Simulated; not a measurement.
CsPbCl3: biaxial strain +1.00 %, plane normal [111], relaxed out of plane

The parent structure is CsPbCl₃ in the cubic perovskite structure (space group Pm-3m, No. 221; a = 5.521 Å). Axes: x, y, z lie along the cube axes.

The change: tensile biaxial strain of 1.00 % in the plane normal to [111], as in epitaxy on a mismatched substrate; the out-of-plane cell vector and the atoms relax.

Method: plane-wave PAW DFT at the LDA level (unnamed code 420 eV), no spin-orbit coupling. Γ-centred 6×6×6 mesh, Fermi–Dirac width 0.05 eV.

The volume per atom increases by 0.16 Å³ (33.65 Å³ → 33.81 Å³) and the space group changes from Pm-3m (No. 221) to R-3m (No. 166). The shortest interatomic distance goes up by 0.005 Å, from 2.760 Å to 2.765 Å and the energy grows by 0.4 meV/atom. The pressure (mean of the normal stresses, compression positive) goes from zero to -0.14 GPa and the band gap falls by 0.05 eV (1.53 eV → 1.48 eV). The gap character is direct at T and the electron mass amounts to 0.15 mₑ out of plane, 0.30 mₑ in plane (at R). The hole mass goes from 0.14 mₑ (at R) to 0.15 mₑ (at R) and the valley order (the lowest conduction-band minima on the path, energy above the VBM, named in the base's zone) changes from R along ⟨111⟩ 1.53 eV; Γ 2.75 eV to R along [111] 1.48 eV; Γ 2.78 eV. The out-of-plane strain is -1.51 % and the ratio −ε⊥/ε∥ comes out as 1.51.

Spin-orbit coupling, missing from these runs, strongly splits the Pb 6p states at the conduction-band edge: it would lower both gaps a great deal and change the electron masses. Masses are band curvatures over ±0.01 Å⁻¹ around the edge. Stability against distortions was not tested. Many cubic perovskites are stable only at high temperature; tilts and polar distortions were not tested. This is not the structure that CsPbCl3 has at room temperature and ambient pressure. T is a label of the strained cell's own zone and is the same point as R of the cubic zone, which names the masses and valleys.
